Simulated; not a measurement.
A 64-atom cell of Sn on the In site (broken-bond start) in zinc-blende InP, charge +1, off equilibrium (a step of a relaxation). Method: PBE, PAW (plane waves to 420 eV). 2×2×2 shifted k-points, no spin polarisation. The relaxation began from the geometry relaxed at the charge before, with small random moves. Other starts of this defect can end lower.

```
64
Lattice="11.920 0.000 0.000 0.000 0.000 -11.920 0.000 11.920 0.000" Properties=species:S:1:pos:R:3 pbc="T T T"
Sn     0.016     0.011     0.038
In     0.002     2.995    -2.984
In     2.988     3.004     0.002
In     2.981     0.020    -2.978
P      1.485     4.476    -1.481
P      1.482     1.494    -4.461
P      4.462     1.496    -1.483
P      4.463     4.478    -4.463
In    -0.006     5.962     0.009
In    -0.022     8.938    -2.978
In     2.987     8.930     0.021
In     2.980     5.970    -2.973
P      1.522    10.419    -1.508
P      1.485     7.451    -4.459
P      4.460     7.454    -1.485
P      4.464    10.432    -4.464
In    -0.004     0.011    -5.949
In    -0.021     2.998    -8.913
In     2.969     2.990    -5.954
In     2.989    -0.006    -8.919
P      1.487     4.482    -7.437
P      1.509     1.512   -10.441
P      4.465     1.503    -7.435
P      4.465     4.482   -10.414
In    -0.009     5.963    -5.949
In     0.008     8.932    -8.915
In     2.976     8.941    -5.940
In     2.974     5.963    -8.931
P      1.489    10.436    -7.435
P      1.488     7.455   -10.414
P      4.465     7.454    -7.442
P      4.461    10.437   -10.416
In     5.956     0.008     0.014
In     5.958     2.990    -2.966
In     8.922     2.998     0.025
In     8.920     0.001    -2.981
P      7.435     4.482    -1.480
P      7.444     1.494    -4.460
P     10.382     1.500    -1.472
P     10.424     4.482    -4.460
In     5.951     5.963     0.013
In     5.953     8.945    -2.971
In     8.918     8.938     0.003
In     8.930     5.964    -2.967
P      7.440    10.431    -1.482
P      7.442     7.462    -4.457
P     10.422     7.457    -1.478
P     10.424    10.440    -4.462
In     5.946     0.007    -5.950
In     5.947     2.986    -8.923
In     8.934     2.988    -5.949
In     8.924     0.013    -8.917
P      7.445     4.472    -7.442
P      7.439     1.494   -10.415
P     10.425     1.493    -7.436
P     10.422     4.476   -10.422
In     5.953     5.972    -5.951
In     5.960     8.940    -8.925
In     8.925     8.948    -5.954
In     8.926     5.968    -8.923
P      7.440    10.436    -7.442
P      7.445     7.454   -10.420
P     10.417     7.460    -7.437
P     10.421    10.451   -10.386
```

### Question
Which atoms (counted from 1) feel the largest forces, and how much energy is released by the end of this relaxation?

### Answer

```
atom     Fx     Fy     Fz  size (eV/Å)
----  -----  -----  -----  -----------
P13   -0.43   0.20   0.37         0.61
P39    0.51  -0.17   0.09         0.55
P64    0.18  -0.07  -0.34         0.40
Sn1   -0.13  -0.10  -0.35         0.39
P22   -0.20  -0.12   0.22         0.32
```
Relaxation lowers the energy by 0.077 eV.
